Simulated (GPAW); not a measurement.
## How far to go with the k-point mesh: ZnS (R3m, 2 atoms in the cell)

```
CELL_PARAMETERS angstrom
      0.00000     2.71853     2.71853
      2.71853     0.00000     2.71853
      2.71853     2.71853     0.00000
ATOMIC_POSITIONS crystal
  Zn 0.00531 0.00531 0.00531
  S  0.25000 0.25000 0.25000
```

Level of theory: PBE, GPAW PAW datasets PBE (gpaw-data 1.0.1) (plane waves; GPAW 25.7.0).

Base settings: mode = pw; ecut = 800 eV; xc = PBE; kpts = 4 4 4; mesh shift (steps) = 0 0 0; occupations.name = fermi-dirac; occupations.width = 0.02 eV; nbands = -6; convergence.bands = -4; symmetry.symmorphic = false.

The second cell is the first with its lattice scaled by 0.98.

Only quantities that move along the ladder and can be compared are tabulated.

The count of work is k-points × plane waves × bands × iterations; it is no time. Core times come from one kind of shared machine, to one figure; runs under 30 s give none.

The starting cell has typed, rounded lattice constants, without a prior relaxation at this level. Its lattice was rescaled by up to half a per cent. One atom was moved a little off its site on purpose.

| kpts | free energy less the last step's (meV/atom) | energy of the compressed cell less the first (meV/atom) | pressure (GPa) | largest difference of a force vector from the last step's (eV/Å) | gap on the mesh (eV) | count of work / last | core time / last (rough) |
|---|---|---|---|---|---|---|---|
| 2 2 2 | 616.35 | 64.24 | 5.93 | 0.009 | 1.872 | 0.0049 | – |
| 4 4 4 | 22.76 | 22.68 | 0.66 | 0.001 | 1.989 | 0.013 | – |
| 5 5 5 | 5.60 | 20.92 | 0.45 | 0.002 | 1.996 | 0.015 | – |
| 7 7 7 | 0.46 | 20.37 | 0.38 | 0.000 | 1.999 | 0.038 | 0.05 |
| 9 9 9 | 0.05 | 20.33 | 0.39 | 0.001 | 1.999 | 0.073 | 0.08 |
| 11 11 11 | 0.01 | 20.33 | 0.37 | 0.000 | 1.999 | 0.13 | 0.2 |
| 14 14 14 | 0.00 | 20.33 | 0.38 | 0.001 | 1.999 | 0.28 | 0.3 |
| 15 15 15 | 0.00 | 20.33 | 0.39 | 0.002 | 1.999 | 0.30 | 0.2 |
| 18 18 18 | 0.00 | 20.33 | 0.37 | 0.000 | 1.999 | 0.53 | 0.4 |
| 23 23 23 | 0.00 | 20.33 | 0.37 | 0.000 | 1.999 | 1.0 | 1 |

Coarsest kpts that holds the energy of the compressed cell less the first within 0.5 meV/atom of the last step, with all finer ones: 7 7 7, at 0.038 of the last step's count of work and about 0.05 of the last step's time; the step before is off by 0.59 meV/atom.

Coarsest kpts that holds the pressure within 0.05 GPa of the last step, with all finer ones: 7 7 7, at 0.038 of the last step's count of work and about 0.05 of the last step's time; the step before is off by 0.08 GPa.

The energy difference between the two cells stays within 1 meV/atom of the last step's from 5 5 5 on, the total only from 7 7 7 on: much of the error is common to both cells and cancels.
